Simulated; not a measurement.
A user runs the unnamed code on a (101) slab of CsPbBr3 (cut from a parent of space group no. 221; 15 atoms in the cell) and asks whether the run is sound. The aim is a self-consistent single point with DFT, PBE, plane waves, PAW files.

Cell that was meant: a = 6.0153 Å, b = 8.5069 Å, c = 22.5158 Å, α = 90.00°, β = 90.00°, γ = 90.00°.

Part of the input:

```yaml
# CsPbBr3
crystal:
  lattice:
    - [3.183136, 0.000000, 0.000000]
    - [0.000000, 4.501633, 0.000000]
    - [0.000000, 0.000000, 11.914848]
  atoms:
    - { symbol: Cs, position: [0.000000, 0.759843, 0.359889] }
    - { symbol: Cs, position: [0.000000, 0.259843, 0.546705] }
```

Output (repeated stretches shortened):

```
WARN basis.ecutwfc = 420 eV, the default
WARN dft: RAYON_NUM_THREADS=1 ignored (pool sized by the plan → 1); use --threads N
   [... lines left out ...]
Bands: 81, of which v1, the nominal top of the filled ones, is band 66 counted from 1 (65 counted from 0)
Symmetry: 4 space group operations
Space group: Pmm2 (ITA 25), of the structure as read, at distance tolerance 5.5e-5 Å
k-points: 4 of 6
Initial density: superposition of atomic densities (neutral atoms: chi_scale 0, normalization atom)
Initial wavefunctions: pseudopotential atomic-orbital guess
Eigensolver: davidson
Functional: x = pbe(κ = 0.804, μ = 0.2195149727645171), c = pbe(β = 0.06672455060314922)
SCF iter   1: F=—  HF=-77168.912326 eV  |F-HF|=—  |Δ(HF+E_count)|=         —  Δρ=1.04e-1  dr2=8.98e1  ethr=3.10e-3  ⟨swp⟩=79.8  Hψ=10502  notcnv=0  defer=20
all-band conjugate gradients solve this SCF's bands
preconditioner: auto → LDOS
SCF iter   2: F=—  HF=-77169.606751 eV  |F-HF|=—  |Δ(HF+E_count)|=   6.94e-1  S|Δr|=    0.00e0  Δρ=9.59e-2  dr2=2.25e2  ethr=3.10e-3  ⟨swp⟩=14.2  Hψ=1954  notcnv=0  defer=41
   [... lines left out ...]
SCF iter  14: F=—  HF=-77153.680567 eV  |F-HF|=—  |Δ(HF+E_count)|=   2.61e-6  S|Δr|=    0.00e0  Δρ=1.16e-5  dr2=4.44e-7  ethr=7.94e-10  ⟨swp⟩=9.2  Hψ=1372  notcnv=0  defer=32
SCF iter  15: F=—  HF=-77153.680567 eV  |F-HF|=—  |Δ(HF+E_count)|=  1.31e-10  S|Δr|=    0.00e0  Δρ=5.47e-6  dr2=1.26e-7  ethr=3.37e-10  ⟨swp⟩=8.2  Hψ=1245  notcnv=0  defer=32
SCF iter  16: F=-77153.680567 eV  HF=-77153.680567 eV  |F-HF|=3.59e-8  |Δ(HF+E_count)|=   1.25e-8  S|Δr|=    0.00e0  Δρ=2.39e-6  dr2=4.00e-8  ethr=7.58e-11  ⟨swp⟩=121.2  Hψ=10695  notcnv=0
SCF 1 converged in 16 iterations: F = -77153.680567 eV  dr2 = 4.00e-8
Stability not checked (fill_not_monotonic)
Free energy (F): -77153.680567 eV
Internal energy: -77153.665723 eV  (E = F + TS)
E sigma→0 (E₀):  -77153.675619 eV
Entropy (-TS):   -0.014844 eV (-0.990 meV/atom)
Fermi energy:    27.586604 eV
--- Forces (eV/Å), atoms counted from 1 ---
  atom   1  Cs     0.00000000     0.00000000   -13.85477037
  atom   2  Cs     0.00000000     0.00000000     1.52336462
  atom   3  Cs     0.00000000     0.00000000    37.18304173
   [... lines left out ...]
  atom  15  Br     0.00000000     0.00000000    20.94525974
--- Stress (GPa, compression-positive) ---
     1232.874054       0.000000       0.000000
        0.000000    1176.708706       0.000000
        0.000000       0.000000    1056.510966
  P = ⅓ Tr σ = 1155.3646 GPa (11553.646 kbar)
  The stress holds the Pulay correction. Without it, at fixed plane waves, as pw.x and ABINIT print it: P = 1154.9680 GPa
```

### Question
Is anything amiss in this input, and did it matter?

### Answer
The run is not sound. The fault is this: lattice multiplied by the bohr radius once too often. Bohr and ångström differ by a factor of 1.89; the cell that the program reads is then far too large or far too small. To fix it, give the lengths in the unit that the key or card expects. The run converged in 16 iterations without an error; against the sound input the free energy goes up by 43.4 eV/atom and the largest force goes from 1.740 to 140.9 eV/Å.

The sound input it was made from differs as follows (other fixes are possible):
```diff
-    - [3.183136, 0.000000, 0.000000]
-    - [0.000000, 4.501633, 0.000000]
-    - [0.000000, 0.000000, 11.914848]
+    - [6.015255, 0.000000, 0.000000]
+    - [0.000000, 8.506854, 0.000000]
+    - [0.000000, 0.000000, 22.515800]
```

With that input, the run converged in 17 iterations: free energy E − TS (on the zero of these files) -77804.4854 eV; pressure averaged over the cell with its vacuum -0.42 GPa; largest force (vector length) 1.740 eV/Å (DFT, PBE, plane waves, PAW files).

On the sound input: the starting cell comes from a database of computed structures (which also holds hypothetical and non-ambient phases and stackings), without a prior relaxation at this level. The slab is cut from that crystal, and its faces are unrelaxed. Its lattice was rescaled in the plane by a random factor within 2.5 % of one. Spin-orbit coupling is off. Spin polarisation is off, though cut faces can carry moments. The two faces of this cut differ, and no dipole correction was used. Forces in this geometry exceed 1 eV/Å.

Keys are those of the unnamed code.
